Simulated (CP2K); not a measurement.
CP2K run on In3Ru (P4_2/mnm, 16 atoms in the cell): self-consistent single point.

Method of the run: CP2K with PBEsol, GPW, DZVP-MOLOPT-SR-GTH basis, GTH-PBE potentials (GTH_POTENTIALS).

```
In3Ru
1.0
    6.95763     0.00000     0.00000
    0.00000     6.95763     0.00000
    0.00000     0.00000     7.23974
In Ru
12 4
Direct
  0.15528   0.15528   0.26350
  0.84472   0.84472   0.73650
  0.34472   0.65528   0.76350
  0.65528   0.34472   0.23650
  0.84472   0.84472   0.26350
  0.15528   0.15528   0.73650
  0.65528   0.34472   0.76350
  0.34472   0.65528   0.23650
  0.50000   0.00000   0.00000
  0.50000   0.00000   0.50000
  0.00000   0.50000   0.50000
  0.00000   0.50000   0.00000
  0.65590   0.65590   0.00000
  0.34410   0.34410   0.00000
  0.84410   0.15590   0.50000
  0.15590   0.84410   0.50000
```

Reference input (self-consistent single point, DFT PBEsol, GPW, DZVP-MOLOPT-SR-GTH basis, GTH-PBE potentials (GTH_POTENTIALS)): CUTOFF = 500 Ry; REL_CUTOFF = 40 Ry; SMEAR/METHOD = FERMI_DIRAC; ELECTRONIC_TEMPERATURE = 580.23 K; KPOINTS/SCHEME = MONKHORST-PACK 3 3 3; XC_FUNCTIONAL = PBE:PBESOL; In/BASIS_SET = DZVP-MOLOPT-SR-GTH; In/POTENTIAL = GTH-PBE-q13; Ru/BASIS_SET = DZVP-MOLOPT-SR-GTH; Ru/POTENTIAL = GTH-PBE-q16; METHOD = GPW; EPS_DEFAULT = 1e-10. This run's input differs from it in these lines:

```diff
@@ -40,3 +40,4 @@
     &KPOINTS
-      SCHEME MONKHORST-PACK 3 3 3
+      SCHEME MONKHORST-PACK 2 2 2
+      GAMMA_CENTERED T
     &END KPOINTS
```

Output (repeated stretches shortened):

```
 SCF WAVEFUNCTION OPTIMIZATION

  Step     Update method      Time    Convergence         Total energy    Change
     1 NoMix/Diag. 0.20E+00      -     2.49474048     -1055.4002303921 -1.06E+03
     2 Broy./Diag. 0.20E+00      -     0.02940225     -1059.4386704550 -4.04E+00
     3 Broy./Diag. 0.20E+00      -     0.14901451     -1054.2323157736  5.21E+00
     4 Broy./Diag. 0.20E+00      -     0.00465999     -1052.0460338387  2.19E+00
     5 Broy./Diag. 0.20E+00      -     0.00516761     -1052.8704973380 -8.24E-01
     6 Broy./Diag. 0.20E+00      -     0.00165806     -1053.1969033692 -3.26E-01
   [... 9 lines left out ...]
    16 Broy./Diag. 0.20E+00      -     0.00000071     -1053.1758498426  1.88E-05
    17 Broy./Diag. 0.20E+00      -     0.00000018     -1053.1758423769  7.47E-06
    18 Broy./Diag. 0.20E+00      -     0.00000012     -1053.1758405587  1.82E-06
    19 Broy./Diag. 0.20E+00      -     0.00000006     -1053.1758419405 -1.38E-06
  *** SCF run converged in    19 steps ***

  Overlap energy of the core charge distribution:               0.00000000018531
  Self energy of the core charge distribution:              -1751.19099433967494
  Core Hamiltonian energy:                                    494.04369062793438
  Hartree energy:                                             332.47910767924435
  Exchange-correlation energy:                               -128.50733825917291
  Electronic entropic energy:                                  -0.00030764877493
  Fermi energy:                                                 0.32270121286782

  Total energy:                                             -1053.17584194050869
  Total energy (extrapolated to T->0):                      -1053.17568811612114

                     Mulliken Population Analysis

   [... lines left out ...]

 STRESS| Analytical stress tensor [bar]
 STRESS|                        x                   y                   z
 STRESS|      x        2.17612908770E+04   7.25041376412E-02   1.39298513223E-02
 STRESS|      y        7.25041376412E-02   2.17615873634E+04   1.39309423608E-03
 STRESS|      z        1.39298513223E-02   1.39309423608E-03   2.12578866127E+04
 STRESS| 1/3 Trace                                             2.15935882843E+04
```

The run converged in 19 iterations. Against the reference run the free energy rises by 18.8 meV/atom, the pressure goes from 2.02 to 2.16 GPa, the largest force goes from 0.232 to 0.149 eV/Å and the gap on the mesh goes from 0.504 to 0.390 eV.

The starting cell comes from a database of computed structures (which also holds hypothetical and non-ambient phases and stackings), without a prior relaxation at this level. Its lattice was rescaled by a random factor within 2.5 % of one. Values carry the incompleteness of an atom-centred basis. The potentials were made for another functional than the one used.

Cost on one core of a shared machine: roughly 5 min.
